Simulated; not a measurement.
The reference is Ag₂O (space group Pn-3m, No. 224; a = 4.7067 Å). Axes: x, y, z lie along the cube axes.

Calculations: PBEsol, scalar-relativistic without spin-orbit coupling.

For the base:

- Volume per atom = 17.38 Å³

Now apply this change: biaxial strain +2.50 %, plane normal [111], relaxed out of plane (Cartesian); in-plane vectors clamped, the third vector and the atoms free.

How does this affect the volume per atom?

The volume per atom shrinks by 0.09 Å³ to 17.29 Å³.

At this level the strained cell comes out slightly lower in energy than the cubic one and still tends to expand in plane, so the cubic base is not the lowest-energy shape along this strain; whether it is a local minimum was not tested. Phonons were not tested. PBEsol gives the base no band gap, though real Ag₂O is a semiconductor. The final runs are not spin-polarised.
